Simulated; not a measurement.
## How far PBE and r2SCAN part for PbSe, biaxial strain +4.78 %, plane normal [110], relaxed out of plane

Consider PbSe in the rock salt structure (space group Fm-3m, No. 225; a = 6.218 Å). Axes: x, y, z lie along the cube axes.

(Cell as relaxed with PBE.)

Levels (PAW): PBE (420 eV, without spin-orbit coupling); r2SCAN (500 eV, no spin-orbit coupling).

Each level relaxes its own structure.

| base | PBE | r2SCAN |
|---|---|---|
| volume per atom | 30.05 Å³ | 29.48 Å³ |
| lattice parameter a | 6.218 Å | 6.178 Å |
| band gap | 0.43 eV | 0.67 eV |

One thing is altered: tensile biaxial strain of 4.78 % in the plane normal to [110], as in epitaxy on a mismatched substrate; the out-of-plane cell vector and the atoms relax.

| quantity | PBE | r2SCAN |
|---|---|---|
| out-of-plane strain | -3.22 % | -3.27 % |
| energy relative to the base (free energy F) | +34 meV/atom | +37 meV/atom |
| band gap | 0.22 eV | 0.42 eV |
| mean in-plane stress (compression positive) | -3.6 GPa | -3.9 GPa |
| shift of the gap caused by the change | -0.21 eV | -0.24 eV |

PBE's out-of-plane strain lies 0.05 % above r2SCAN's; PBE's energy relative to the base lies 2.5 meV/atom below r2SCAN's; PBE's band gap lies 0.20 eV below r2SCAN's; PBE's in-plane stress lies 0.3 GPa above r2SCAN's; PBE's shift of the gap caused by the change lies 0.03 eV above r2SCAN's. Neither level is exact; r2SCAN is the comparison here, not a measurement.

A biaxial case was relaxed in a doubled cell and then solved in the primitive one. Spin-orbit coupling, missing from the scalar runs, can matter with Pb. Stability against distortions was not tested. A zero or small gap of PbSe under biaxial strain +4.78 %, plane normal [110], relaxed out of plane can be the functional's error rather than a property of the material.
